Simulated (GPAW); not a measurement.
Worked example: self-consistent single point of ZnSnP2 (I-42d, 8 atoms in the cell) in GPAW.

Method of the run: PBE, GPAW PAW datasets PBE (gpaw-data 1.0.1) (plane waves; GPAW).

The change in words: lattice scaled by 0.98. Reference geometry:
```xyz
8
Lattice="-2.8526 2.8526 5.7199 2.8526 -2.8526 5.7199 2.8526 2.8526 -5.7199" Properties=species:S:1:pos:R:3 pbc="T T T"
Zn     0.0000     2.8526     2.8600
Zn     0.0000     0.0000     0.0000
Sn     2.8526     0.0000     2.8600
Sn     0.0000     0.0000     5.7199
P      1.3043     1.4263     1.4300
P     -1.4263     1.5483     4.2899
P      1.5483     1.4263     7.1499
P      4.2788     1.3043    -1.4300
```

Reference input (self-consistent single point, DFT PBE, plane waves, GPAW PAW datasets PBE (gpaw-data 1.0.1)): mode = pw; ecut = 850 eV; xc = PBE; kpts = 4 4 4; mesh shift (steps) = 0 0 0; occupations.name = fermi-dirac; occupations.width = 0 eV; nbands = -4; convergence.forces = 0.001 eV/Å; convergence.bands = -2; symmetry.symmorphic = false; symmetry.tolerance = 0.0005. This run's input differs from it in these lines:

```diff
@@ -5,5 +5,5 @@
 atoms = Atoms(['Zn', 'Zn', 'Sn', 'Sn', 'P', 'P', 'P', 'P'],
-              cell=[[-2.852552, 2.852552, 5.719924],
-                    [2.852552, -2.852552, 5.719924],
-                    [2.852552, 2.852552, -5.719924]],
+              cell=[[-2.795501, 2.795501, 5.605526],
+                    [2.795501, -2.795501, 5.605526],
+                    [2.795501, 2.795501, -5.605526]],
               scaled_positions=[[0.750000, 0.250000, 0.500000],
```

Output (repeated stretches shortened):

```
     iter     time        total  log10-change:
                         energy   eigst   dens  force
iter:   1 --:--:--   -34.092104   +0.60
iter:   2 --:--:--   -34.227727   +0.15  -1.16
iter:   3 --:--:--   -33.647564   -0.88  -1.18
iter:   4 --:--:--   -33.475787   -1.29  -1.34
iter:   5 --:--:--   -33.511852   -1.58  -1.54
iter:   6 --:--:--   -33.477168   -2.17  -2.04
iter:   7 --:--:--   -33.483199c  -2.65  -2.30
iter:   8 --:--:--   -33.473041c  -2.18  -2.20
iter:   9 --:--:--   -33.470210c  -2.78  -2.55
iter:  10 --:--:--   -33.469971c  -3.38  -3.10
iter:  11 --:--:--   -33.468772c  -3.66  -3.13
   [... 3 lines left out ...]
   [... lines left out ...]
iter:  18 --:--:--   -33.467943c  -5.08  -3.95
iter:  19 --:--:--   -33.467942c  -5.50  -4.30c
iter:  20 --:--:--   -33.467942c  -5.92  -4.32c
iter:  21 --:--:--   -33.467944c  -5.98  -4.33c
iter:  22 --:--:--   -33.467939c  -5.74  -4.34c
iter:  23 --:--:--   -33.467939c  -6.17  -4.52c
   [... 2 lines left out ...]
iter:  26 --:--:--   -33.467938c  -7.09  -4.75c
iter:  27 --:--:--   -33.467938c  -7.19  -4.85c
iter:  28 --:--:--   -33.467938c  -7.22  -4.96c
iter:  29 --:--:--   -33.467937c  -7.33  -5.18c
iter:  30 --:--:--   -33.467937c  -7.72c -5.41c
iter:  31 --:--:--   -33.467938c  -8.07c -5.53c -4.01c
Converged after 31 iterations.

Dipole moment: (2.176301, -2.176301, 0.000000) |e|*Ang

Energy contributions relative to reference atoms: (reference = -470955.694555)

Kinetic:        +52.178936
Potential:      -44.805802
External:        +0.000000
XC:             -40.643564
Entropy (-ST):   +0.000000
Local:           -0.197508
SIC:             +0.000000
--------------------------
Free energy:    -33.467938
Extrapolated:   -33.467938

Showing only first 2 kpts
 Kpt  Band  Eigenvalues  Occupancy
  0    34      5.37462    2.00000
  0    35      5.37462    2.00000
  0    36      6.38424    0.00000
  0    37      6.72855    0.00000

  1    34      4.12307    2.00000
  1    35      5.13306    2.00000
  1    36      7.20174    0.00000
  1    37      7.48206    0.00000

Fermi level: 5.87943

Gap: 1.010 eV
Transition (v -> c):
   [... lines left out ...]
  2 Sn    0.00000    0.00000    0.00000
  3 Sn    0.00000    0.00000    0.00000
  4 P    -0.15263    0.00000    0.00000
  5 P     0.00000    0.15263    0.00000
  6 P     0.15263    0.00000    0.00000
  7 P     0.00000   -0.15263    0.00000

Stress tensor:
    -0.028312     0.000000    -0.000000
     0.000000    -0.028312    -0.000000
    -0.000000    -0.000000    -0.027789
Stress (GPa, Voigt): [-4.536  -4.536  -4.4523 -0.     -0.      0.    ]
```

The run converged in 31 iterations. GPAW prints stress with tension positive. Against the reference run the free energy goes up by 17.7 meV/atom, the pressure goes from -0.13 to 4.51 GPa, the largest force goes from 0.008 to 0.153 eV/Å and the gap on the mesh goes from 0.686 to 1.010 eV.

The starting cell comes from a database of computed structures (which also holds hypothetical and non-ambient phases and stackings), without a prior relaxation at this level. Its lattice was rescaled by a random factor within 2.5 % of one. For this run, on top of that: lattice scaled by 0.98. With a pressure of about 5 GPa the cell is away from its equilibrium volume at this level.

Cost on one core of a shared machine: roughly 6 min.
